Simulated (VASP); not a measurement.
**PbO: energy against strain**

PbO (litharge, P4/nmm, 22.430 Å³/atom and stress up to 0.07 GPa in the relaxed cell, c along z) under an equal strain ε along x and y, with z held. PBE in VASP (plane waves, PAW), 600 eV, 8×8×6 Γ-centred mesh, Gaussian smearing 0.05 eV; ions are relaxed, or left where forces stay under 0.02 eV/Å, within the symmetry of each cell. Against the start cell, which lies near the measured one, the relaxed cell differs by 12.8 % in volume and 8.6 % in c; the values below rest on it.

Here s stands for strain and y for E less E0.

```csv
strain (%),E less E0 (meV/atom)
-3.00,?
-1.50,4.52
-1.00,2.20
-0.50,0.70
0.00,0.00
0.50,0.05
1.00,0.80
1.50,2.24
```

**Question.** Fit y against s with a parabola, and predict the withheld value at s = -3.00.

**Answer.** Least squares gives y = -0.001 - 0.7350·s + 1.5024·s². Residuals (row less fit): 0.038, -0.036, -0.042, 0.001, 0.043, 0.034, -0.037; standard error 0.047 (degrees of freedom: 4). The linear term puts the minimum at a small positive strain, though the cell was relaxed to a small stress. This is probably an artefact of the basis, not a property of PbO: at a fixed cutoff the number of plane waves grows with the cell, which the computed stress leaves out (Pulay stress). Twice the quadratic coefficient over the volume, 2 × 1.5024 meV × 10⁴ × 0.1602 / 22.430 Å³, is the elastic constants 2(C11 + C12) = 215 ± 3 GPa (± standard error of the fit, which holds the terms cut off). At the withheld row, y = -0.001 - 0.7350 × (-3.0) + 1.5024 × (-3.0)² = 15.726 meV/atom. The calculation gives 16.75 meV/atom, 1.024 meV/atom above the prediction (6.1 % of the range of y in the table). The row lies outside the fitted rows, so this is an extrapolation. From the scatter of the fitted rows alone, a prediction at this place has a standard error of 0.180 meV/atom, so the miss is 5.7 times that.

A polynomial of degree 3 through the 12 other runs of the series gives 16.74 there, so most of the miss is curvature that the fit leaves out. Spin-orbit coupling is left out, which can shift these values for the heavy elements here. For PbO: without a dispersion term in the relaxation, distances and binding between the weakly bound layers, chains or molecules are unreliable, and so is what depends on them. Rows are the converged runs of the series near zero and its far end, less any whose ions stayed unrelaxed beside relaxed ones; series whose fitted rows scatter by over a few per cent of the range, as at a crossing or softening among them, aren't shown in this form. Most that stay on the fit to the last digits aren't either.
